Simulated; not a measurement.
The parent structure is NaOH (space group P2_1/m, No. 11; layered, stacked along the Cartesian z axis).

```
NaOH
1.0
    3.40455     0.00000     0.00000
    0.00000     3.37085     0.00000
   -1.68728     0.00000     5.44201
Na H O
2 2 2
Cartesian
  0.86741   0.84271   4.45610
  0.84986   2.52813   0.98591
  2.56411   0.84271   2.28891
 -0.84683   2.52813   3.15310
 -0.83194   2.52813   4.12722
  2.54921   0.84271   1.31479
```

Cartesian axes are those of the cell as printed.

The change: the cell is compressed by 1.60 % along x with no lateral relaxation, atoms relaxed at fixed cell.

Levels (PAW): PBEsol (420 eV, no spin-orbit coupling); HSE06 (420 eV, scalar-relativistic without spin-orbit coupling).

The geometry is relaxed with PBEsol.

| Quantity | Value |
|---|---|
| PBEsol lowest conduction level above the VBM at special points | Γ 3.05 eV; B 4.27 eV; A 6.28 eV |

Task: What does HSE06 give at this geometry for the lowest conduction level above the VBM at special points?

Result: The lowest conduction level above the VBM at special points goes from Γ 3.05 eV; B 4.27 eV; A 6.28 eV to Γ 4.91 eV; B 6.19 eV; A 8.35 eV.

Single points use the geometry relaxed with PBEsol. HSE06 gaps are upper bounds (no full band path). The levels and masses belong to the bands next to the band gap. The cells carry an imposed strain or load. Stability against distortions was not tested. No dispersion term is included in the PBEsol runs.
